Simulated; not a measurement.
**Pd-slab (2×2) on MoS2 (√3×√3), started at antiparallel, shifted by (1/3,2/3) (MoS2 trigonal-prismatic (1H); layers strained to one cell); the local minimum reached from a spacing of 2.9 Å, and another start can end elsewhere**

All values below come from PBE+D3(BJ) (plane waves to 420 eV, PAW). No spin–orbit coupling; the runs are not spin-polarised. Its k-point mesh 9×9×1, Fermi–Dirac width 0.05 eV. A dipole correction is on.

| Quantity | Value |
|---|---|
| gap between facing atomic planes | 2.23 Å |
| step of the vacuum level across the stack (top less bottom) | +0.28 eV |
| in-plane strain of Pd-slab against the same thin slab relaxed alone | +1.0 % |
| interaction energy of the frozen layers | -108.1 meV/Å² |
| interaction energy without the D3 term at this geometry | -29.4 meV/Å² |
| work functions of the lower and upper faces | 5.01 and 5.29 eV |
| estimate of the barrier from a rigid shift of the sheet's edges | withheld, since binding this strong or this close can mix the sheet's bands with the metal's |
| work function of the free Pd-slab face | 5.29 eV |
| electron barrier by the Schottky–Mott rule, from the layers frozen as in the stack | 1.17 eV |

```
CELL_PARAMETERS angstrom
      5.46286     0.00000     0.00000
     -2.73143     4.73097     0.00000
      0.00000     0.00000    30.75800
ATOMIC_POSITIONS crystal
  S  0.33312 0.99981 0.30466
  S  0.66669 0.66688 0.30466
  S  0.00019 0.33331 0.30466
  Mo 0.33336 0.33341 0.35552
  Mo 0.66659 0.99995 0.35552
  Mo 0.00005 0.66664 0.35552
  S  0.33225 0.99894 0.40702
  S  0.66669 0.66775 0.40702
  S  0.00106 0.33331 0.40702
  Pd 0.15928 0.33349 0.47939
  Pd 0.17421 0.84072 0.47939
  Pd 0.66667 0.33333 0.47949
  Pd 0.66651 0.82579 0.47939
  Pd 0.00000 0.00000 0.55427
  Pd 0.00021 0.50369 0.55398
  Pd 0.50348 0.99979 0.55398
  Pd 0.49631 0.49652 0.55398
  Pd 0.83333 0.16667 0.62772
  Pd 0.83333 0.66667 0.62772
  Pd 0.33333 0.16667 0.62772
  Pd 0.33333 0.66667 0.62771
  Pd 0.16667 0.33333 0.70236
  Pd 0.16667 0.83333 0.70236
  Pd 0.66667 0.33333 0.70220
  Pd 0.66667 0.83333 0.70236
```
